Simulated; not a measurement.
An input for TiS2 alone, frozen as in the stack (TiS2 octahedral (1T)):

Input:
```yaml
crystal:
  lattice:
    - [3.312845022, 0.0, 0.0]
    - [-1.656422511, 2.869007948, 0.0]
    - [0.0, 0.0, 27.1]
  atoms:
    - { symbol: S, position: [0.333333333, 0.666666667, 0.576687125] }
    - { symbol: Ti, position: [0.666666667, 0.333333333, 0.630604911] }
    - { symbol: S, position: [0.0, 0.0, 0.684582484] }
  symmetry: { detect: true }
basis:
  ecutwfc: 420
  ecutrho_ratio: 4
  xc_grid: 2
kpoints:
  mp_grid: { grid: [15, 15, 1] }
hamiltonian:
  xc: pbe
  dispersion: none
  pseudopotentials: { kind: paw }
scf:
  n_extra_bands: 13
  occupations: { method: fermi_dirac, width: 0.05 }
output:
  forces: true
  eigenvalues: true
efield:
  axis: 3
  dipole_correction: true
```

All values below come from PBE (plane waves to 420 eV, PAW). Spin–orbit coupling is left out; the runs are not spin-polarised. Its k-point mesh 15×15×1, Fermi–Dirac width 0.05 eV. A dipole correction is on.

Problem. What does the end of the output print (band table and long remarks left out, numbers rounded to eight decimals)?

Solution. 
```
SCF converged after 7 iterations
an eigenvalue changed by more than its tolerance at an iteration that met the thresholds in force, so the SCF went on 1 time …
Free energy (F): -4307.639808 eV
Harris-Foulkes:  -4307.639808 eV  (|F-HF|=1.40e-8)
Internal energy: -4307.634401 eV  (E = F + TS)
E sigma→0 (E₀):  -4307.637104 eV
Entropy (-TS):   -0.005407 eV (-1.802 meV/atom)
Fermi energy:    -2.746623 eV
Dipole field:    D = -0.000168 V/Å  (p = -0.000239 e·Å, saw-weighted, corrected)
Work function:   Φ+ = 5.7512 eV   Φ− = 5.7467 eV
Levels:          The Fermi level and band energies are counted from a zero that moves with the ramp; work functions are not
--- Per-component energies (eV) ---
  E_band       = -466.272605
  E_kinetic    = 486.810909
  E_local      = -19184.720330  (includes V_loc(G=0)·N_el)
  E_nonlocal   = 62.877669
  E_hartree    = 9322.955424
  E_xc         = -292.877225
  E_vxc        = -298.348364  (∫ρ·V_xc dr)
  E_paw        = -2247.000425  (= ΣΔE_a)
  E_vpaw       = -178.804044  (= ΣTr[D̂ρ^β])
  E_aug_tail   = 0.000133  (compensation charges beyond the density's cutoff)
  E_efield     = 0.000000  (sawtooth field / dipole correction)
  E_vefield    = -0.000002  (∫n·V_field dr)
  E_ewald      = 7544.319442
  E_smearing   = -0.005407  (= −TS)
  E_closure    = 0.000000  (closes the sum)
  Σ components = -4307.639808   (vs F -4307.639808, Δ=0.00e0)
--- Forces (eV/Å), atoms counted from 1 ---
  atom   1  S      0.00000000     0.00000000    -0.00692786
  atom   2  Ti     0.00000000     0.00000000     0.01281137
  atom   3  S      0.00000000    0.00000000    -0.00587400
  max |Σ_I F_I| component: 9.52e-6 eV/Å
```

Cost: around 13 core-seconds (rough).
